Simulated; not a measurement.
## zinc-blende InP: the defect Ge on the In site (Ge_In)

All values below come from PBE, PAW (plane waves to 420 eV). Cell: 64 sites, 2×2×2 repeats of a cell of 8 atoms; final energies on a 2×2×2 shifted mesh. Site at the start: the In site. Energies of charged states are corrected for periodic images (point charge plus alignment at distant sites). Dielectric constants: PBE linear response of the host. Host gap at this level: 0.44 eV. A cell of this size leaves errors of a few tenths of an eV. The semilocal functional narrows the gap, so deep levels can fall outside it. Spin–orbit coupling is left out, which matters for these heavy elements. Each state is the lowest found from its start.

Charges with a result: +1, 0, −1. Others weren't obtained, and one of them could lie lower, also by skipping a charge.

```
charge         moment (μB)  largest move off a lattice site (Å)  image correction with alignment (eV)
------  ------------------  -----------------------------------  ------------------------------------
+1      not spin-polarised                                 0.16                                  0.05
0*                     1.0                                 0.12                                     –
−1*     not spin-polarised                                 0.06                                     –
```

* At this level the carrier isn't localised at the defect: at charge 0 electrons occupy the conduction band; at charge −1 electrons occupy the conduction band. Such a state is shallow or no state of the defect, and this cell gives it no level.

Only one start was run for each charge, so a lower state from another start isn't ruled out.
